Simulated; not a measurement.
## Hypothetical P4_2/nmc SnO2: pressure series

Base system: SnO2 (space group P4_2/nmc, No. 137; a = 3.593 Å, c = 5.532 Å; a hypothetical phase, not in the database extracts checked; a tetragonally distorted fluorite-type network).

Cell and atoms are relaxed at each pressure.

The values are results of PBE (PAW, no spin-orbit coupling), not measurements.

| case | band gap | gap character | electron mass |
|---|---|---|---|
| base | 0.79 eV | indirect, M → Γ | 0.16 mₑ along c, 0.13 mₑ across (at Γ) |
| pressure −2 GPa | 0.71 eV | indirect, Z → Γ | 0.16 mₑ along c, 0.12 mₑ across (at Γ) |
| pressure −1 GPa | 0.75 eV | indirect, Z → Γ | 0.16 mₑ along c, 0.13 mₑ across (at Γ) |
| pressure 0.3 GPa | ___ | indirect, M → Γ | 0.16 mₑ along c, 0.13 mₑ across (at Γ) |
| pressure 0.7 GPa | 0.81 eV | indirect, M → Γ | 0.16 mₑ along c, 0.13 mₑ across (at Γ) |
| pressure 1.5 GPa | 0.83 eV | indirect, M → Γ | 0.16 mₑ along c, 0.13 mₑ across (at Γ) |
| pressure 3 GPa | 0.88 eV | indirect, M → Γ | 0.17 mₑ along c, 0.14 mₑ across (at Γ) |
| pressure 5 GPa | 0.94 eV | indirect, M → Γ | 0.17 mₑ along c, 0.14 mₑ across (at Γ) |
| pressure 7.5 GPa | 1.01 eV | indirect, M → Γ | 0.17 mₑ along c, 0.15 mₑ across (at Γ) |
| pressure 10 GPa | 1.09 eV | indirect, M → Γ | 0.18 mₑ along c, 0.15 mₑ across (at Γ) |

Problem. Some entries are withheld; estimate them.

Solution. 
- pressure 0.3 GPa, band gap: 0.80 eV

Load acts through the strain it causes; cell and atoms are relaxed under it. Effective masses come from finite differences of ±0.01 Å⁻¹. Stability against distortions was not tested. No other phases were tried under pressure. No dispersion term is included.
